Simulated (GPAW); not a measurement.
# Sensitivity of a calculation on MgS (C2/c, 4 atoms in the cell) to its settings

```
CELL_PARAMETERS angstrom
      3.15804    -2.30785     0.00000
      3.15804     2.30785     0.00000
     -1.14625     0.00000     6.82048
ATOMIC_POSITIONS crystal
  Mg 0.00000 0.50000 0.00000
  Mg 0.50000 0.00000 0.50000
  S  0.58160 0.41840 0.25000
  S  0.41840 0.58160 0.75000
```

Base run A: PBE, GPAW PAW datasets PBE (gpaw-data 1.0.1) (GPAW 25.7.0), self-consistent single point.

Its settings: mode = pw; ecut = 400 eV; xc = PBE; kpts = 6 6 4; mesh shift (steps) = 0 0 0; occupations.name = fermi-dirac; occupations.width = 0.1 eV; nbands = -8; symmetry.symmorphic = false; symmetry.tolerance = 0.0005; maxiter = 120.

The starting cell was generated: these elements placed on a structure prototype, without a prior relaxation; it need not be a known phase or ordering of this composition.

ΔF is the free energy per atom less that of run A. A dash stands where there is no value to compare (another energy zero or no entropy term, no result, no spin, no clean gap, or a mesh too coarse for one). Total energies depend on the potentials, the functional and any Hubbard or dispersion term, so they are compared only between runs that share all of them. The gap of run G is the Kohn–Sham gap alone, without the derivative discontinuity that GLLB-SC adds to give the fundamental gap.

Runs:
- B: kpts: 6 6 4 → 4 4 2; nbands: -8 → -4; convergence.bands: default → -2
- C: nbands: -8 → -4; symmetry.symmorphic: false → default; symmetry.tolerance: 0.0005 → default; convergence.bands: default → -2; symmetry: default → off
- D: nbands: -8 → -4; symmetry.symmorphic: false → default; symmetry.tolerance: 0.0005 → default; convergence.bands: default → -2; symmetry.point_group: default → false
- E: ecut: 400 eV → 240 eV; nbands: -8 → -4; convergence.bands: default → -2
- F: nbands: -8 → -4; convergence.bands: default → -2
- G: xc: PBE → GLLBSC; nbands: -8 → -4; convergence.bands: default → -2; potentials: GPAW PAW datasets GLLBSC (gpaw-data 1.0.1) [GLLB-SC potential, GPAW PAW datasets GLLBSC (gpaw-data 1.0.1)]
- H: nbands: -8 → -4; convergence.bands: default → -2; mixer.beta: default → 0.05; mixer.weight: default → 1

| run | ΔF (meV/atom) | largest force (eV/Å) | gap on the mesh (eV) | k-points |
|---|---|---|---|---|
| A | 0.00 | 0.120 | 1.396 | 47 |
| B | 7.9 | 0.182 | 1.389 | 14 |
| C | 0.00 | 0.127 | 1.396 | 144 |
| D | 0.00 | 0.127 | 1.396 | 76 |
| E | 178.8 | 0.117 | 1.392 | 47 |
| F | 0.00 | 0.127 | 1.396 | 47 |
| G | – | – | 2.458 | 47 |
| H | 0.00 | 0.124 | 1.396 | 47 |

Run D against A: The free energy is nearly the same (within 1 meV/atom) and the largest force goes from 0.120 to 0.127 eV/Å. The symmetry setting isn't the cause: run F keeps the symmetry of run A and also gives 0.127 eV/Å. Runs A, F and H differ only in band and mixing settings, so their spread in force shows how loosely the forces are converged.

Run E against A: The free energy rises by 179 meV/atom and the largest force hardly changes (0.120 to 0.117 eV/Å).
